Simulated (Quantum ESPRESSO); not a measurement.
Input and output of a self-consistent single point for LaNi₂B₂C (I4/mmm, 6 atoms in the cell) (Quantum ESPRESSO)

Method: LDA (PZ), GBRV 1.5 ultrasoft (LDA) pseudopotentials (plane waves; Quantum ESPRESSO 7.5).

This input was run:

```fortran
&control
    calculation = 'scf',
    prefix = 'LaNi2B2C',
    outdir = './out',
    pseudo_dir = './',
    verbosity = 'high',
    tprnfor = .true.,
    tstress = .true.,
/
&system
    ibrav = 7,
    A = 3.77841000,
    C = 9.81839000,
    nat = 6,
    ntyp = 4,
    ecutwfc = 50,
    ecutrho = 400,
    occupations = 'smearing',
    smearing = 'fd',
    degauss = 0.0073499,
/
&electrons
    conv_thr = 1.0d-10,
    mixing_beta = 0.7,
/
ATOMIC_SPECIES
La   138.9055  la_lda_v1.uspp.F.UPF
Ni    58.6934  ni_lda_v1.4.uspp.F.UPF
B     10.8100  b_lda_v1.4.uspp.F.UPF
C     12.0110  c_lda_v1.2.uspp.F.UPF
ATOMIC_POSITIONS crystal
La    0.00000000    0.00000000    0.00000000
Ni   -0.50000000    0.25000000    0.75000000
Ni   -0.50000000    0.75000000    0.25000000
B     0.00000000    0.34813000    0.34813000
B     0.00000000    0.65187000    0.65187000
C     0.00000000    0.50000000    0.50000000
K_POINTS automatic
8 8 8  0 0 0
```

Log, with long lists cut:

```
     G-vector sticks info
     --------------------
     sticks:   dense  smooth     PW     G-vecs:    dense   smooth      PW
     Sum        2257    1121    377                63959    22485    4409

     bravais-lattice index     =            7
     lattice parameter (alat)  =       7.1402  a.u.
     unit-cell volume          =     472.9607 (a.u.)^3
     number of atoms/cell      =            6
     number of atomic types    =            4
     number of electrons       =        57.00
     number of Kohn-Sham states=           35
     kinetic-energy cutoff     =      50.0000  Ry
     charge density cutoff     =     400.0000  Ry
     scf convergence threshold =      1.0E-10
     mixing beta               =       0.7000
     number of iterations used =            8  plain     mixing
     Exchange-correlation= SLA  PZ   NOGX NOGC
                           (   1   1   0   0   0   0   0)

     crystal axes: (cart. coord. in units of alat)
               a(1) = (   0.500000  -0.500000   1.299275 )
               a(2) = (   0.500000   0.500000   1.299275 )
               a(3) = (  -0.500000  -0.500000   1.299275 )

     reciprocal axes: (cart. coord. in units 2 pi/alat)
               b(1) = (  1.000000 -1.000000  0.000000 )
               b(2) = (  0.000000  1.000000  0.384830 )
               b(3) = ( -1.000000  0.000000  0.384830 )

     ./la_lda_v1.uspp.F.UPF
     Pseudo is Ultrasoft + core correction, Zval = 11.0
     Using radial grid of  995 points,  8 beta functions with:
     Q(r) pseudized with  8 coefficients,  rinner =    1.700   1.700   1.700
                                                       1.700   1.700   1.700
                                                       1.700

     ./ni_lda_v1.4.uspp.F.UPF
     Pseudo is Ultrasoft + core correction, Zval = 18.0
     Using radial grid of  865 points,  6 beta functions with:
     Q(r) pseudized with 10 coefficients,  rinner =    0.980   0.980   0.980
   [... lines left out ...]

   Crystallographic axes

     site n.     atom                  positions (cryst. coord.)
         1        La     tau(   1) = (  0.0000000  0.0000000  0.0000000  )
         2        Ni     tau(   2) = ( -0.5000000  0.2500000  0.7500000  )
         3        Ni     tau(   3) = ( -0.5000000  0.7500000  0.2500000  )
         4        B      tau(   4) = (  0.0000000  0.3481300  0.3481300  )
         5        B      tau(   5) = (  0.0000000  0.6518700  0.6518700  )
         6        C      tau(   6) = (  0.0000000  0.5000000  0.5000000  )

     number of k points=    59  Fermi-Dirac smearing, width (Ry)=  0.0073
                       cart. coord. in units 2pi/alat
        k(    1) = (   0.0000000   0.0000000   0.0000000), wk =   0.0039062
        k(    2) = (  -0.1250000   0.0000000   0.0481037), wk =   0.0312500
        k(    3) = (  -0.2500000   0.0000000   0.0962075), wk =   0.0312500
   [... 56 lines left out ...]

     Dense  grid:    63959 G-vectors     FFT dimensions: (  72,  72,  72)

     Smooth grid:    22485 G-vectors     FFT dimensions: (  48,  48,  48)

     Initial potential from superposition of free atoms

     starting charge      52.9708, renormalised to      57.0000

     negative rho (up, down):  8.979E-02 0.000E+00
     Self-consistent Calculation

     iteration #  1     ecut=    50.00 Ry     beta= 0.70
     Davidson diagonalization with overlap

---- Real-time Memory Report at c_bands before calling an iterative solver
           634 MiB given to the printing process from OS
           166 MiB allocation reported by mallinfo(arena+hblkhd)
------------------
     ethr =  1.00E-02,  avg # of iterations =  4.5

     total energy              =    -731.92002739 Ry
     estimated scf accuracy    <     108.20368294 Ry

     iteration #  2     ecut=    50.00 Ry     beta= 0.70
     Davidson diagonalization with overlap

---- Real-time Memory Report at c_bands before calling an iterative solver
           739 MiB given to the printing process from OS
           200 MiB allocation reported by mallinfo(arena+hblkhd)
------------------
     ethr =  1.00E-02,  avg # of iterations =  7.6

     total energy              =    -795.61272185 Ry
     estimated scf accuracy    <     347.50593169 Ry

     iteration #  3     ecut=    50.00 Ry     beta= 0.70
   [... lines left out ...]
     estimated scf accuracy    <      41.24091314 Ry

   [... 18 blocks of this kind left out ...]

     iteration # 22     ecut=    50.00 Ry     beta= 0.70
     Davidson diagonalization with overlap

---- Real-time Memory Report at c_bands before calling an iterative solver
           747 MiB given to the printing process from OS
           206 MiB allocation reported by mallinfo(arena+hblkhd)
------------------
     ethr =  3.77E-11,  avg # of iterations =  3.1

     negative rho (up, down):  5.972E-02 0.000E+00

     total energy              =    -813.10974568 Ry
     estimated scf accuracy    <          1.2E-09 Ry

     iteration # 23     ecut=    50.00 Ry     beta= 0.70
     Davidson diagonalization with overlap

---- Real-time Memory Report at c_bands before calling an iterative solver
           747 MiB given to the printing process from OS
           206 MiB allocation reported by mallinfo(arena+hblkhd)
------------------
     ethr =  2.16E-12,  avg # of iterations =  4.4

     negative rho (up, down):  5.972E-02 0.000E+00
     End of self-consistent calculation

          k = 0.0000 0.0000 0.0000 (  2777 PWs)   bands (ev):

   -88.2886 -88.2796 -49.2013 -49.2013 -49.1508 -49.1508 -49.0179 -49.0076
   -17.7050  -1.6217  -1.2331  -1.2331   1.4776   6.0568   6.2383   9.7607
    10.5027  10.5027  11.1247  11.8476  11.8476  12.2322  12.5195  12.9935
    13.1172  13.1172  13.1409  13.1409  13.5671  13.6729  16.4218  16.9342
    17.4763  17.5054  17.6070

     occupation numbers
     1.0000   1.0000   1.0000   1.0000   1.0000   1.0000   1.0000   1.0000
     1.0000   1.0000   1.0000   1.0000   1.0000   1.0000   1.0000   1.0000
     1.0000   1.0000   1.0000   1.0000   1.0000   1.0000   1.0000   1.0000
     1.0000   1.0000   1.0000   1.0000   0.9990   0.9972   0.0000   0.0000
     0.0000   0.0000   0.0000

          k =-0.1250 0.0000 0.0481 (  2815 PWs)   bands (ev):

   -88.2882 -88.2799 -49.1994 -49.1993 -49.1528 -49.1527 -49.0175 -49.0080
   -17.6934  -1.6092  -1.5271  -1.2065   1.8209   5.9039   6.4963   9.7871
    10.3195  10.3434  11.2328  11.5865  11.7139  12.1927  12.4762  12.8060
    12.8822  12.9938  13.0522  13.0616  13.9034  14.2848  16.2280  17.0792
    17.4761  17.4991  17.5476

     occupation numbers
     1.0000   1.0000   1.0000   1.0000   1.0000   1.0000   1.0000   1.0000
     1.0000   1.0000   1.0000   1.0000   1.0000   1.0000   1.0000   1.0000
     1.0000   1.0000   1.0000   1.0000   1.0000   1.0000   1.0000   1.0000
     1.0000   1.0000   1.0000   1.0000   0.9730   0.4428   0.0000   0.0000
     0.0000   0.0000   0.0000

   [... 57 blocks of this kind left out ...]

     the Fermi energy is    14.2619 ev

!    total energy              =    -813.10974568 Ry
     estimated scf accuracy    <          4.9E-11 Ry
     smearing contrib. (-TS)   =      -0.00579587 Ry
     internal energy E=F+TS    =    -813.10394981 Ry

     The total energy is F=E-TS. E is the sum of the following terms:
     one-electron contribution =    -557.66111001 Ry
     hartree contribution      =     311.27126056 Ry
     xc contribution           =    -128.68452354 Ry
     ewald contribution        =    -438.02957682 Ry

     convergence has been achieved in  23 iterations

     negative rho (up, down):  5.972E-02 0.000E+00

     Forces acting on atoms (cartesian axes, Ry/au):

     atom    1 type  1   force =     0.00000000    0.00000000   -0.00000000
     atom    2 type  2   force =    -0.00000000    0.00000000    0.00000000
     atom    3 type  2   force =     0.00000000    0.00000000   -0.00000000
     atom    4 type  3   force =     0.00000000    0.00000000   -0.00212817
     atom    5 type  3   force =    -0.00000000    0.00000000    0.00212817
     atom    6 type  4   force =    -0.00000000    0.00000000    0.00000000

     Total force =     0.003010     Total SCF correction =     0.000001

     negative rho (up, down):  5.972E-02 0.000E+00
          total   stress  (Ry/bohr**3)                   (kbar)     P=      -83.76
  -0.00058176   0.00000000  -0.00000000          -85.58        0.00       -0.00
   0.00000000  -0.00058176   0.00000000            0.00      -85.58        0.00
   0.00000000   0.00000000  -0.00054454            0.00        0.00      -80.11

   JOB DONE.
```

The run converged in 23 iterations.

The starting cell comes from a database of computed structures (which also holds hypothetical and non-ambient phases and stackings), without a prior relaxation at this level. Spin polarisation is off. With a pressure of about -8 GPa the cell is away from its equilibrium volume at this level.

Cost on one core of a shared machine: roughly 4 min.
